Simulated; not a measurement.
Base system: MgNi3C in the anti-perovskite structure (space group Pm-3m, No. 221; a = 3.772 Å; non-magnetic). Axes: x, y, z lie along the cube axes.

Level of theory: PBEsol, PAW, cutoff 420 eV, scalar-relativistic without spin-orbit coupling.

Strains are applied to the cell and any free atomic positions relax; under biaxial strain the out-of-plane vector relaxes too.

One change was made to it. Results:

```tsv
quantity	base	after
energy relative to the base (free energy F)	0 meV/atom	+3.0 meV/atom
pressure (mean of the normal stresses, compression positive)	0.0 GPa	2.9 GPa
volume per atom	10.74 Å³	10.58 Å³
```

What was done to the base?
A) uniaxial strain ε_zz = +3.83 %
B) isotropic strain −0.85 %
C) biaxial strain −1.05 %, plane normal [001], relaxed out of plane
D) biaxial strain +0.71 %, plane normal [111], relaxed out of plane

C, biaxial strain −1.05 %, plane normal [001], relaxed out of plane. For comparison, the energy relative to the base in the other runs: biaxial strain +0.71 %, plane normal [111], relaxed out of plane gives +0.7 meV/atom; uniaxial strain ε_zz = +3.83 % gives +16 meV/atom; isotropic strain −0.85 % gives +4.3 meV/atom.

Without a gap, meshes like the base's 12×12×12 leave anisotropic stresses uncertain by several tenths of a GPa, and small strain energies with them. No phonon test of stability was made. Seeded moments were not kept for the base. The final runs are not spin-polarised.
